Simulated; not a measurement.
By PBEsol, the system below comes out a metal.

Consider the following.

```yaml
crystal:
  lattice:
    - [2.74324, 0.00000, 0.00000]
    - [-0.91441, 2.58635, 0.00000]
    - [0.91441, 1.29318, 2.23985]
  atoms:
    - { symbol: Mo, position: [0.00000, 0.00000, 0.00000] }
```

Space group of this cell: Im-3m, bcc (W type). The cell is taken as given; by PBEsol its mean pressure is -9.4 GPa.

These are PBEsol (plane waves, PAW) values and carry that method's errors.

The current runs along the normal of the first two printed vectors; no spin-orbit coupling. Scaled by the factor s: all lengths (ions clamped). Meshes 26×26×26 and 36×36 across the current in all rows.

| s | mean pressure (GPa) | ballistic conductance per area (both spins) (× 10¹⁵ S/m²) |
|---|---|---|
| 0.98 | 7.2 | 1.28 |
| 1.00 | -9.4 | 1.19 |
| 1.02 | -21.9 | ? |

### Question
Take the slope of the ballistic conductance per area (both spins) against ln s from the two given rows, extrapolate to s = 1.02, and say what the run there gives.

### Answer
Slope = (1.28 − 1.19) / ln 0.98 = -4.45 × 10¹⁵ S/m². The line gives 1.19 + (-4.45) × ln 1.02 = 1.10 × 10¹⁵ S/m². The run gives 1.11 × 10¹⁵ S/m², on the line to within about 0.01 × 10¹⁵ S/m², the rounding of the table.
